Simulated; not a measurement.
The parent structure is AlN in the zinc blende structure (space group F-43m, No. 216; a = 4.4032 Å). Axes: x, y, z lie along the cube axes.

The values are results of PBE (PAW, scalar-relativistic without spin-orbit coupling), not measurements.

For the base:

| Quantity | Result |
|---|---|
| Valley order | X along ⟨100⟩ 3.31 eV; Γ 3.98 eV |

Modification: tensor shear ε_xy = −2.45 % (engineering shear γ = -0.0490); the atoms relax in the strained cell.

**Question.** Predict the new valley order and largest internal atomic displacement.

**Answer.** The valley order (the lowest conduction-band minima on the path, energy above the VBM, named in the base's zone) goes from X along ⟨100⟩ 3.31 eV; Γ 3.98 eV to X along [001] 3.04 eV; X along [100] 3.09 eV; Γ 3.71 eV; the largest internal atomic displacement amounts to 0.014 Å.

The levels and masses belong to the bands next to the band gap. Whether these cells are dynamically stable was not tested. This is not the structure that AlN has at room temperature and ambient pressure.
